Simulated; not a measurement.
For WBr₆ (R-3, No. 148; structure not from a measured cell), PBEsol (PAW) gives:

* **lattice parameter a**: 6.412 Å
* **lattice parameter c**: 17.310 Å

Question: What does r²SCAN (PAW) give for the same quantities?

Answer: 
- lattice constant a: 6.560 Å (rises by 2.3 %)
- lattice parameter c: 17.897 Å (increases by 3.4 %)

Changes are worked out from the printed values.

Unless a cell is named, each level is at its own relaxed cell (PBEsol 29.35, r²SCAN 31.77 Å³/atom).

Levels without +SOC leave out spin–orbit coupling, which shifts energies and cells of such heavy elements.

Caveats: the relaxation could not lower the start's symmetry, so the cell can be a saddle point above a distorted one (PBEsol, r²SCAN). The program's density-functional and Hartree–Fock values are scalar-relativistic unless marked +SOC, with PAW data made under PBE.
